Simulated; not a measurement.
Take CsPbBr3 in the cubic perovskite structure (space group Pm-3m, No. 221; a = 5.872 Å) as the base.

The change: a negative pressure, −1 GPa.

Levels (PAW): PBEsol (420 eV, spin-orbit coupling left out); PBEsol+SOC (420 eV, noncollinear with spin-orbit coupling).

The geometry is relaxed with PBEsol.

| Quantity | Result |
|---|---|
| PBEsol band gap | 1.63 eV |
| PBEsol pressure | -1.00 GPa |
| PBEsol width of the top valence band | 1.73 eV |

With PBEsol+SOC at the same geometry, the electron mass amounts to 0.091 mₑ (at R); the band gap drops by 1.21 eV (1.63 eV → 0.42 eV); the pressure becomes more negative by 0.07 GPa, from -1.00 GPa to -1.07 GPa; the width of the top valence band shrinks by 0.086 eV (1.73 eV → 1.65 eV).

Single points use the geometry relaxed with PBEsol. The spin-orbit shifts are approximate. With Pb present, leaving out spin-orbit coupling can change the band edges. Load acts through the strain it causes; cell and atoms are relaxed under it. Masses are band curvatures over ±0.01 Å⁻¹ around the edge. Whether these cells are dynamically stable was not tested. Many cubic perovskites are stable only at high temperature; tilts and polar distortions were not tested. This is not the structure that CsPbBr3 has at room temperature and ambient pressure.
